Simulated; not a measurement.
The starting structures come from a database of crystals and need not be the phases stable at ambient conditions.

 Where the default PAW files enter, the runs use the earlier of the program's two default sets.

Data:

```
CELL_PARAMETERS angstrom
      3.82886     0.00000     0.00000
     -1.91443     5.35268     0.00000
      0.00000     0.00000    12.67273
ATOMIC_POSITIONS crystal
  Si 0.75727 0.51454 0.94511
  Si 0.24273 0.48546 0.05489
  Si 0.24273 0.48546 0.44511
  Si 0.75727 0.51454 0.55489
  Si 0.42869 0.85738 0.15727
  Si 0.57131 0.14262 0.84273
  Si 0.57131 0.14262 0.65727
  Si 0.42869 0.85738 0.34273
  Si 0.97127 0.94254 0.90937
  Si 0.02873 0.05746 0.09063
  Si 0.02873 0.05746 0.40937
  Si 0.97127 0.94254 0.59063
```

Space group of this cell: Cmcm. The cell is taken as given.

These are r2SCAN (plane waves, PAW) values and carry that method's errors.

The current runs along the normal of the first two printed vectors; no spin-orbit coupling. Scaled by the factor s: both lengths across the current (ions clamped). Meshes 8×8×4 and 8×6 across the current in all rows.

```json
[
 {"s": "0.98", "mean pressure (GPa)": "4.3", "slowest mid-gap decay constant κ (1/Å)": "0.135"},
 {"s": "1.00", "mean pressure (GPa)": "0.2", "slowest mid-gap decay constant κ (1/Å)": "0.150"},
 {"s": "1.02", "mean pressure (GPa)": "-3.1", "slowest mid-gap decay constant κ (1/Å)": "?"}
]
```

Task: Take the slope of the slowest mid-gap decay constant κ against ln s from the two given rows, extrapolate to s = 1.02, and say what the run there gives.

Result: Slope = (0.135 − 0.150) / ln 0.98 = 0.742 1/Å. The line gives 0.150 + (0.742) × ln 1.02 = 0.165 1/Å. The run gives 0.151 1/Å, 0.014 1/Å under the line, 93 % of the predicted step.
